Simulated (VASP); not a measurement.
## CsI: energy against strain

CsI (CsCl type, Pm-3m, 46.064 Å³/atom and stress up to 0.03 GPa in the relaxed cell, cube axes along x, y and z) under a strain ε along a cube axis (axis z), the other axes held. PBEsol in VASP (plane waves, PAW), 480 eV, 8×8×8 Γ-centred mesh, Gaussian smearing 0.05 eV; ions are relaxed, or left where forces stay under 0.02 eV/Å, within the symmetry of each cell.

Here s stands for strain and y for E less E0.

```
strain (%)  E less E0 (meV/atom)
----------  --------------------
-1.50                       0.72
-1.00                       0.30
-0.50                       0.06
0.00                        0.00
0.50                        0.12
1.00                        0.42
1.50                        0.88
3.00                           ?
```

Q: Fit y against s with a parabola, and predict the withheld value at s = 3.00.

A: Least squares gives y = 0.002 + 0.0557·s + 0.3552·s². Residuals (row less fit): 0.002, -0.002, -0.003, -0.002, 0.001, 0.007, -0.005; standard error 0.005 (degrees of freedom: 4). Twice the quadratic coefficient over the volume, 2 × 0.3552 meV × 10⁴ × 0.1602 / 46.064 Å³, is the elastic constant C11 = 24.7 ± 0.1 GPa (± standard error of the fit, which holds the terms cut off). At the withheld row, y = 0.002 + 0.0557 × 3.0 + 0.3552 × 3.0² = 3.366 meV/atom. The calculation gives 3.24 meV/atom, 0.126 meV/atom below the prediction (3.9 % of the range of y in the table). The row lies outside the fitted rows, so this is an extrapolation. The scatter of the fitted rows lies at the last printed digit.

A polynomial of degree 3 through the 12 other runs of the series gives 3.23 there, so most of the miss is curvature that the fit leaves out. Spin-orbit coupling is left out, which can shift these values for the heavy elements here. Rows are the converged runs of the series near zero and its far end, less any whose ions stayed unrelaxed beside relaxed ones; series whose fitted rows scatter by over a few per cent of the range, as at a crossing or softening among them, aren't shown in this form. Most that stay on the fit to the last digits aren't either.
